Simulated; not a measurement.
Structure of liquid or glassy (it is in mid-quench) Si32O32 (periodic cell): The frame is taken from the quench, at a set temperature of 2320 K (mean kinetic temperature of the ramp that ends there 2515 K), run with the CHGNet potential and a short-range wall. O atoms were pushed apart under 1.9 Å during the dynamics, to hinder bonds among them. The volume is set by the preparation, not predicted. It is a model cell: composition and starting density were chosen by hand, and all elements were melted together. Formal charges leave 64 electrons over. Levels lie close to the Fermi energy in this frame, and no moments were tried. The stretch lasted under a few ps.

```
CELL_PARAMETERS angstrom
     10.26299     0.00000     0.00000
      0.00000    10.26299     0.00000
      0.00000     0.00000    10.26299
ATOMIC_POSITIONS crystal
  Si 0.06840 0.42002 0.17196
  Si 0.97250 0.03942 0.92239
  Si 0.66460 0.66532 0.62095
  Si 0.93130 0.96169 0.42300
  Si 0.41903 0.33160 0.48006
  Si 0.27315 0.48367 0.79353
  Si 0.97953 0.74520 0.42185
  Si 0.08806 0.14939 0.09683
  Si 0.77940 0.27190 0.07790
  Si 0.06984 0.56462 0.58105
  Si 0.80194 0.03716 0.76495
  Si 0.00578 0.66265 0.03791
  Si 0.91268 0.17801 0.27303
  Si 0.87458 0.69362 0.77404
  Si 0.50320 0.90507 0.27696
  Si 0.33820 0.16204 0.23456
  Si 0.30762 0.85048 0.61260
  Si 0.83963 0.36058 0.52969
  Si 0.61739 0.15659 0.76121
  Si 0.55179 0.28920 0.12541
  Si 0.83882 0.87429 0.11605
  Si 0.42916 0.90870 0.95774
  Si 0.44374 0.22900 0.86388
  Si 0.30448 0.13803 0.50574
  Si 0.64343 0.56875 0.96965
  Si 0.68463 0.58439 0.42134
  Si 0.03717 0.08278 0.67529
  Si 0.56929 0.68785 0.13338
  Si 0.31569 0.68346 0.79532
  Si 0.66836 0.96106 0.53347
  Si 0.72101 0.27956 0.34812
  Si 0.83101 0.36092 0.86334
  O  0.18757 0.51426 0.65724
  O  0.46660 0.14072 0.15006
  O  0.79916 0.91124 0.49750
  O  0.93951 0.59681 0.66506
  O  0.83950 0.00086 0.27992
  O  0.86176 0.34188 0.71421
  O  0.24648 0.10301 0.09006
  O  0.72787 0.68354 0.05964
  O  0.11778 0.05493 0.82779
  O  0.97172 0.73532 0.90437
  O  0.38506 0.89489 0.12013
  O  0.18903 0.75570 0.53402
  O  0.05976 0.56206 0.41529
  O  0.58557 0.07809 0.60808
  O  0.74290 0.50980 0.85874
  O  0.81379 0.69649 0.44579
  O  0.10358 0.30011 0.05744
  O  0.21813 0.60076 0.89291
  O  0.59634 0.64353 0.28642
  O  0.59089 0.94592 0.40378
  O  0.15027 0.10489 0.52337
  O  0.28326 0.29538 0.54315
  O  0.66826 0.34589 0.50410
  O  0.41452 0.54554 0.76329
  O  0.12692 0.55427 0.09586
  O  0.29402 0.32525 0.85088
  O  0.43173 0.76102 0.91354
  O  0.65791 0.81939 0.61941
  O  0.97235 0.77852 0.14250
  O  0.85156 0.20255 0.45376
  O  0.50484 0.32286 0.98113
  O  0.36267 0.32954 0.26111
```

All values below come from PBE, scalar-relativistic without spin-orbit coupling (plane waves to 420 eV, PAW). Sampling: the zone centre alone; Fermi-Dirac width 0.1 eV; no spin polarisation. One k-point is coarse where levels lie close to the Fermi energy, as here: forces can move by some tenths of an eV/Å on a denser mesh.

Question: What static pressure (without the ions' kinetic part) does the frame have on this sampling and cutoff?

Answer: 1.69 GPa

Question: Give the forces on the atoms.

Answer: 
```
atom     Fx     Fy     Fz
----  -----  -----  -----
Si1    0.07  -0.61  -0.67
Si2    0.09   0.27   0.82
Si3    0.15   0.23   2.63
Si4    0.04   1.82  -0.60
Si5    2.35   2.20  -2.12
Si6   -0.44  -7.69   1.33
Si7    0.26  -3.79  -0.17
Si8    0.24  -1.17  -0.42
Si9    0.83  -0.13  -0.09
Si10  -1.24   1.59  -4.66
Si11   1.98  -0.77   1.00
Si12   1.30  -3.29   2.20
Si13   0.39  -1.30  -1.27
Si14  -1.40   1.46   0.37
Si15  -1.35  -0.53  -1.62
Si16  -2.06   0.86   0.08
Si17  -1.79  -1.93  -0.87
Si18   0.29   0.77   2.09
Si19   0.62  -0.55  -2.09
Si20  -0.01  -1.86   2.94
Si21  -0.18   1.47   0.01
Si22  -1.16   2.13   2.83
Si23  -3.38   1.77   0.47
Si24  -0.38  -2.11  -0.53
Si25   0.50  -1.26  -0.27
Si26   0.65   0.22  -3.95
Si27   1.46  -0.20  -1.01
Si28  -0.53   1.48   2.39
Si29   4.85   6.32   1.23
Si30  -5.12   0.33   4.61
Si31  -2.37   0.95  -0.14
Si32  -1.45   0.53   1.64
O33    1.89  -2.12   1.97
O34    4.18   0.75  -0.90
O35    7.12   1.08  -1.33
O36    1.80  -0.17   0.29
O37    1.83   0.56  -0.92
O38    0.54  -0.55  -2.46
O39   -1.85   0.99   2.55
O40   -0.02  -0.58  -0.67
O41   -1.57  -0.22  -2.12
O42    0.22  -0.49  -2.09
O43    1.40   0.20  -1.15
O44   -0.30   0.81   0.94
O45   -0.90   2.06   2.51
O46    0.53   0.55   1.16
O47    0.82  -0.29   0.07
O48    0.85  -1.81  -1.08
O49   -0.41   2.63   0.54
O50   -0.11  -0.80  -1.27
O51    1.02  -1.09   1.49
O52   -2.03   0.28  -2.75
O53   -1.69  -1.23   2.34
O54   -1.76   1.06   0.93
O55    1.77  -0.85  -0.26
O56   -0.49   1.35  -0.37
O57   -2.02   1.67   0.21
O58    0.63   1.45  -1.65
O59   -1.13  -2.74  -2.37
O60   -3.19   1.06   0.73
O61    0.00   0.16   1.03
O62    0.05   0.15  -0.11
O63   -0.66   0.37  -1.49
O64    0.28  -1.44   0.08
```
(forces in eV/Å)
